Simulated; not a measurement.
Take MoSe₂ in the 2H-MoS2 type structure (space group P6_3/mmc, No. 194; layered, stacked along the Cartesian z axis) as the base.

```yaml
crystal:
  lattice:
    - [3.30541, 0.00000, 0.00000]
    - [-1.65270, 2.86257, 0.00000]
    - [0.00000, 0.00000, 13.09573]
  atoms:
    - { symbol: Mo, position: [0.33333, 0.66667, 0.25000] }
    - { symbol: Mo, position: [0.66667, 0.33333, 0.75000] }
    - { symbol: Se, position: [0.33333, 0.66667, 0.62344] }
    - { symbol: Se, position: [0.66667, 0.33333, 0.12344] }
    - { symbol: Se, position: [0.66667, 0.33333, 0.37656] }
    - { symbol: Se, position: [0.33333, 0.66667, 0.87656] }
```

All numbers come from r2SCAN+rVV10 (PAW, no spin-orbit coupling).

For the base:

| Property | Result |
|---|---|
| Volume per atom | 20.65 Å³ |
| Band gap | 0.98 eV |

It is then changed as follows: a hydrostatic pressure of 30 GPa.

Problem. How does this affect the volume per atom?

Solution. The volume per atom falls by 4.78 Å³ to 15.87 Å³.

Problem. What happens to the band gap?

Solution. The band gap goes from 0.98 eV to zero.

Load acts through the strain it causes; cell and atoms are relaxed under it. Stability against distortions was not tested. Competing high-pressure phases were not computed. All final runs are without spin polarisation. Gaps under 0.05 eV, about the width of the smearing, are given as zero. A zero or small gap of MoSe2 under pressure 30 GPa can be the functional's error rather than a property of the material.
